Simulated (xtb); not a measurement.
xtb 6.7.1, GFN2-xTB: Cu(acac)(k2OAc)(NH3)2 (CC1=CC(C)=[O]->[Cu]2(<-[NH3])(<-[NH3])([O]1)[O]C(C)=[O]->2), charge 0, multiplicity 2, 30 atoms. The geometry is a generated start, not checked to be a minimum at this level.

- method: GFN2-xTB
- --acc: 1 (default)
- --etemp (K): 300 (default)
- detailed input (--input): none: ANC optimiser, Lindh (1995) Hessian, microcycle=20, maxdispl=1.0, hlow=0.01 (default)
- basis functions: 78
- valence electrons: 89

```xyz
30

Cu     0.6369    -0.5686     0.2434
C      0.2319     1.1381    -3.5336
C      0.2043     0.9974    -2.0227
C     -0.5433     1.9421    -1.3272
C     -0.6614     2.0010     0.0659
C     -1.5187     3.1109     0.6371
O     -0.1160     1.2291     0.8896
O      0.8672     0.0389    -1.5428
H      0.3968     2.1715    -3.8224
H      1.0179     0.5122    -3.9446
H     -0.7240     0.8120    -3.9377
H     -1.0673     2.6869    -1.9056
H     -1.1667     3.3661     1.6319
H     -1.5125     3.9896    -0.0002
H     -2.5396     2.7436     0.7214
C     -1.8123    -2.4237     2.7114
C     -0.9436    -1.7959     1.6440
O      0.2301    -1.4477     1.9561
O     -1.3706    -1.6313     0.4881
H     -2.5690    -3.0538     2.2535
H     -1.2009    -2.9925     3.4056
H     -2.3067    -1.6226     3.2589
N      2.7035    -0.0897     1.1164
H      2.5968    -0.5178     2.0244
H      2.7321     0.9142     1.2175
H      3.5389    -0.4229     0.6597
N      1.2053    -2.5654    -0.6158
H      1.7681    -3.1565    -0.0207
H      1.6449    -2.4094    -1.5131
H      0.2781    -2.9559    -0.7386
```

Charge 0 and multiplicity 2 are set for this test and not shown to be the ground state. GFN-xTB has no spin term: --uhf 1 sets the occupations alone.

The structure is relaxed from this start with --opt LEVEL for the levels crude, sloppy, loose, lax, normal, tight, vtight, extreme, once each. Up to the end of the extreme run atoms move by at most 0.49 Å along an axis.

Question: What is the loosest level that ends within 1 meV of the extreme run, and how many cycles does it take?

Answer: normal: 20 cycles against 53, ending 0.45 meV above.

```csv
level,cycles,energy above the extreme run (meV),gradient norm (eV/Å)
crude,1,8.6,0.21
sloppy,1,8.6,0.21
loose,2,7.8,0.066
lax,4,6.9,0.10
normal,20,0.45,0.042
tight,28,0.18,0.022
vtight,39,0.014,0.0037
extreme,53,—,0.0023
```
